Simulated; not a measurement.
Take P in the black-P type structure (space group Cmce, No. 64; layered, stacked along the Cartesian y axis) as the base.

```xyz
4
Lattice="1.6750 -4.9491 0.0000 1.6750 4.9491 0.0000 0.0000 0.0000 3.8267" Properties=species:S:1:pos:R:3 pbc="T T T"
P      1.6750    -3.8486     0.2175
P      1.6750     3.8486     3.6092
P      1.6750     1.1005     1.6959
P      1.6750    -1.1005     2.1308
```

Cartesian axes are those of the cell as printed.

The values are results of PBEsol-D3(BJ), no SOC, not measurements. At this level the cell shrank along z from 4.38 to 3.83 Å on relaxation and is a metal, whereas real black phosphorus is a narrow-gap semiconductor.

Strains are applied to the cell and any free atomic positions relax; under biaxial strain the out-of-plane vector relaxes too.

One change was made to it. Results:

| quantity | base | after |
|---|---|---|
| pressure (mean of the normal stresses, compression positive) | 0.0 GPa | -0.3 GPa |
| volume per atom | 15.86 Å³ | 15.92 Å³ |
| band gap | zero | zero |

Question: Name the change that was made.
A. biaxial strain −0.38 %, plane normal [001], relaxed out of plane
B. strain tensor (xx, yy, zz, yz, xz, xy) = (−2.01, +0.53, −0.26, −0.47, −0.94, −0.43) %
C. biaxial strain +0.35 %, plane normal [001], relaxed out of plane
D. uniaxial strain ε_yy = +4.48 %

Answer: C, biaxial strain +0.35 %, plane normal [001], relaxed out of plane. For comparison, the pressure in the other runs: strain tensor (xx, yy, zz, yz, xz, xy) = (−2.01, +0.53, −0.26, −0.47, −0.94, −0.43) % gives 1.4 GPa; uniaxial strain ε_yy = +4.48 % gives -1.5 GPa; biaxial strain −0.38 %, plane normal [001], relaxed out of plane gives 0.3 GPa.

Without a gap, meshes like the base's 15×15×12 leave anisotropic stresses uncertain by several tenths of a GPa, and small strain energies with them. Whether these cells are dynamically stable was not tested.
